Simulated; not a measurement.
**Several settings converged on Sr (Fm-3m, 1 atom in the cell)**

```
CELL_PARAMETERS angstrom
      0.00000     3.03088     3.03088
      3.03088     0.00000     3.03088
      3.03088     3.03088     0.00000
ATOMIC_POSITIONS crystal
  Sr 0.00000 0.00000 0.00000
```

Base method: PBE (plane waves, PAW).

Base settings: basis.ecutwfc = 420 eV; kpoints.mp_grid.grid = 9 9 9; hamiltonian.xc = pbe; hamiltonian.pseudopotentials = {kind: paw} (the program's default PAW files); scf.occupations.method = fermi_dirac; scf.occupations.width = 0.1 eV.

The count of work is k-points × plane waves × bands × iterations; it is no time. Core times come from one kind of shared machine, to one figure; runs under 30 s give none.

**The q mesh of the phonons**

In this ladder: kpoints.mp_grid.grid = 12 12 12; phonons.method = dfpt.

Only quantities that move along the ladder and can be compared are tabulated.

Thermal sums run over frequencies interpolated from this q mesh.

```tsv
phonons.qmesh	vibrational free energy at 300 K (meV/atom)	core time / last (rough)
2 2 2	-90.87	0.06
3 3 3	-91.39	0.1
4 4 4	-91.81	0.4
6 6 6	-91.80	1
```

Coarsest phonons.qmesh that holds the vibrational free energy at 300 K within 0.5 meV/atom of the last step, with all finer ones: 3 3 3, at about 0.1 of the last step's time; the step before is off by 0.93 meV/atom.

**The size of a vacancy's supercell**

On Sr (Fm-3m, 4 atoms in the cell), and larger cells.

Steps: 2 x 2 x 1 supercell, one Sr atom taken out, nothing relaxed; 2 x 2 x 2 supercell, one Sr atom taken out, nothing relaxed; and so on, with the mesh thinned in proportion.

Only quantities that move along the ladder and can be compared are tabulated.

```csv
atoms,unrelaxed vacancy energy (eV),count of work / last,core time / last (rough)
4,0.944,0.28,–
8,1.076,0.16,–
12,1.052,0.88,1
18,1.035,1.3,3
27,1.024,1.0,1
```

Smallest size that holds the unrelaxed vacancy energy within 0.02 eV: not settled: the last two steps still differ by over half the tolerance, so the ladder does not show it.

On the base run: the starting cell has typed, rounded lattice constants, without a prior relaxation at this level. Its lattice was rescaled by up to half a per cent.

Left out of this page: 1 run of the series outside the window shown, repeating another row's setting, or not comparable.

Keys are those of the program.
